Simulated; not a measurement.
A set of related cells and their Bader charge of As.

Cell A: a supercell of 72 sites of SiC (4H, P6₃mc) with As on a Si site (3 C at 1.94 Å and one slightly farther, along c); an odd number of electrons; spin state with PBE: no moments, k-point mesh 3×3×2.
```xyz
72
Lattice="9.2824 0.0000 0.0000 -4.6412 8.0388 0.0000 0.0000 0.0000 10.1293" Properties=species:S:1:pos:R:3 pbc="T T T"
Si     1.5471     0.8888     9.5008
Si    -0.0205     1.7710     4.4290
Si    -0.0015     0.0008     6.9701
Si     0.0020    -0.0011     1.8996
C      1.5471     0.8890     7.5968
C     -0.0013     1.7864     2.5310
C      0.0033    -0.0019     5.0721
C     -0.0007     0.0004     0.0041
Si    -0.0034     3.5708     9.5018
Si    -1.5707     4.4559     4.4290
Si    -1.5497     2.6781     6.9684
Si    -1.5495     2.6782     1.8978
C     -0.0010     3.5722     7.5957
C     -1.5477     4.4648     2.5310
C     -1.5472     2.6795     5.0687
C     -1.5475     2.6793     0.0030
Si    -1.5509     6.2546     9.5008
Si    -3.0941     7.1456     4.4333
Si    -3.0941     5.3575     6.9701
Si    -3.0941     5.3614     1.8996
C     -1.5507     6.2545     7.5968
C     -3.0941     7.1456     2.5312
C     -3.0941     5.3630     5.0721
C     -3.0941     5.3584     0.0041
Si     4.6413     0.8933     9.4984
Si     3.1146     1.7710     4.4290
Si     3.0956     0.0008     6.9701
Si     3.0922    -0.0011     1.8996
C      4.6408     0.8930     7.5947
C      3.0955     1.7864     2.5310
C      3.0908    -0.0019     5.0721
C      3.0948     0.0004     0.0041
Si     3.0975     3.5708     9.5018
As     1.5471     4.4660     4.4379
Si     1.5471     2.6733     6.9982
Si     1.5471     2.6538     1.8881
C      3.0951     3.5722     7.5957
C      1.5471     4.4660     2.4868
C      1.5471     2.6352     5.0858
C      1.5471     2.6797     0.0000
Si     1.5471     6.2563     9.5018
Si    -0.0031     7.1710     4.4290
Si    -0.0055     5.3623     6.9982
Si    -0.0223     5.3721     1.8881
C      1.5471     6.2535     7.5957
C      0.0007     7.1467     2.5310
C     -0.0385     5.3814     5.0858
C      0.0001     5.3591     0.0000
Si     7.7351     0.8933     9.4984
Si     6.1882     1.7864     4.4330
Si     6.1882     0.0031     6.9684
Si     6.1882     0.0029     1.8978
C      7.7356     0.8930     7.5947
C      6.1882     1.7864     2.5309
C      6.1882     0.0002     5.0687
C      6.1882     0.0006     0.0030
Si     6.1882     3.5726     9.4984
Si     4.6648     4.4559     4.4290
Si     4.6438     2.6781     6.9684
Si     4.6437     2.6782     1.8978
C      6.1882     3.5732     7.5947
C      4.6418     4.4648     2.5310
C      4.6413     2.6795     5.0687
C      4.6417     2.6793     0.0030
Si     4.6450     6.2546     9.5008
Si     3.0972     7.1710     4.4290
Si     3.0996     5.3623     6.9982
Si     3.1164     5.3721     1.8881
C      4.6448     6.2545     7.5968
C      3.0934     7.1467     2.5310
C      3.1326     5.3814     5.0858
C      3.0940     5.3591     0.0000
```

Cell B: a supercell of 72 sites of SiC (4H, P6₃mc) with As on a C site (4 Si at 2.20–2.22 Å); an odd number of electrons; spin state with PBE: no moments, k-point mesh 3×3×2.
```
CELL_PARAMETERS angstrom
      9.28236     0.00000     0.00000
     -4.64118     8.03876     0.00000
      0.00000     0.00000    10.12934
ATOMIC_POSITIONS crystal
  Si 0.22165 0.11084 0.93875
  Si 0.10737 0.22035 0.43487
  Si 0.99986 0.00014 0.68728
  Si 0.00001 0.99999 0.18702
  C  0.21806 0.10654 0.75024
  C  0.10816 0.22075 0.24947
  C  0.00003 0.99997 0.49998
  C  0.99991 0.00009 0.00022
  Si 0.22165 0.44415 0.93875
  Si 0.11110 0.55553 0.43741
  Si 0.99986 0.33304 0.68728
  Si 0.00001 0.33336 0.18702
  C  0.21806 0.44485 0.75024
  C  0.11103 0.55540 0.24942
  C  0.00003 0.33340 0.49998
  C  0.99991 0.33315 0.00022
  Si 0.22222 0.77778 0.93727
  Si 0.11110 0.88890 0.43741
  Si 0.00080 0.66707 0.68709
  Si 0.00021 0.66677 0.18776
  C  0.22222 0.77778 0.74958
  C  0.11103 0.88897 0.24942
  C  0.00040 0.66687 0.50040
  C  0.99984 0.66659 0.99973
  Si 0.55585 0.11084 0.93875
  Si 0.44358 0.22049 0.43752
  Si 0.33293 0.99920 0.68709
  Si 0.33323 0.99979 0.18776
  C  0.55515 0.10654 0.75024
  C  0.44412 0.22158 0.25057
  C  0.33313 0.99960 0.50040
  C  0.33341 0.00016 0.99973
  Si 0.55556 0.44444 0.96934
  Si 0.44358 0.55642 0.43752
  Si 0.29844 0.31589 0.67655
  Si 0.33025 0.33179 0.19265
  As 0.55556 0.44444 0.75045
  C  0.44412 0.55588 0.25057
  C  0.32924 0.33128 0.49452
  C  0.32875 0.33104 0.00663
  Si 0.55585 0.77835 0.93875
  Si 0.44447 0.88890 0.43741
  Si 0.33293 0.66707 0.68709
  Si 0.33323 0.66677 0.18776
  C  0.55515 0.78194 0.75024
  C  0.44460 0.88897 0.24942
  C  0.33313 0.66687 0.50040
  C  0.33341 0.66659 0.99973
  Si 0.88889 0.11111 0.93789
  Si 0.77965 0.22035 0.43487
  Si 0.66696 0.00014 0.68728
  Si 0.66664 0.99999 0.18702
  C  0.88889 0.11111 0.74986
  C  0.77925 0.22075 0.24947
  C  0.66660 0.99997 0.49998
  C  0.66685 0.00009 0.00022
  Si 0.88916 0.44415 0.93875
  Si 0.77951 0.55642 0.43752
  Si 0.68411 0.31589 0.67655
  Si 0.66821 0.33179 0.19265
  C  0.89346 0.44485 0.75024
  C  0.77842 0.55588 0.25057
  C  0.66872 0.33128 0.49452
  C  0.66896 0.33104 0.00663
  Si 0.88916 0.77835 0.93875
  Si 0.77965 0.89263 0.43487
  Si 0.68411 0.70156 0.67655
  Si 0.66821 0.66975 0.19265
  C  0.89346 0.78194 0.75024
  C  0.77925 0.89184 0.24947
  C  0.66872 0.67076 0.49452
  C  0.66896 0.67125 0.00663
```

Plane-wave PAW calculations with the program, its default PAW set, cutoff 420 eV. The structures are at rest with PBE, within the held lattices. Neutral cells; Fermi-Dirac smearing of at most 0.05 eV in the solids, energies taken to zero width. Larger cells are relaxed from a start prepared with the learned potential CHGNet, on a coarser mesh till forces fall under 0.03 eV/Å, which some starts already meet. The structures are the rest points that the relaxations reached, not proven lowest. Values are for these cell sizes. A dispersion term ran beside these levels; it doesn't touch the electrons. Electrons of density maxima off the nuclei are shared among the atoms. Mean over the atoms, with the range where they differ; positive means electrons lost.

### Question
Predict the Bader charge of As (e) of each cell with PBE.

### Answer
```tsv
system	PBE
A	1.28
B	-1.88
```

With PBE the value of A exceeds that of B by 3.16 e.
